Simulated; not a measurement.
**InN under a change: x(Ga) = 0.5, 8 atoms, Cm**

Consider InN in the zinc blende structure (space group F-43m, No. 216; a = 5.0490 Å).

The other end (x = 1) is GaN in the zinc blende structure (space group F-43m, No. 216): 11.76 Å³/atom, gap 1.54 eV; this end may not be an ambient phase.

The change: Ga replaces 50.0 % of the In, ordered in a cell of 8 atoms (starting symmetry Cm) and fully relaxed.

Calculations: PBE (PAW, no SOC). Settings: 10×10×6 k-points, 0.05 eV Fermi–Dirac smearing, for the changed cell.

- Density = 6.41 g/cm³ (base 6.65 g/cm³)
- Band gap = 0.22 eV (base zero)
- Gap character (in this cell's own zone, which can be folded) = direct at Γ
- Valence-band top at Γ (three highest levels, from the VBM) = 0.00, -0.10, -0.17 eV
- Mixing energy = +0.04 eV/atom (to 0.01 eV only: unlike meshes or grids)
- Mean first-shell distances = In–N 2.169 Å (end compound 2.186 Å), Ga–N 1.991 Å (end compound 1.970 Å)

These are small ordered cells, not random alloys; other orderings at the same x differ. No phonon test of stability was made. The final runs are not spin-polarised. This is not the structure that InN has at room temperature and ambient pressure. This is not the structure that GaN has at room temperature and ambient pressure. A zero or small gap of InGaN2 and InN can be the functional's error rather than a property of the material. k-point labels follow each cell's own Brillouin zone.
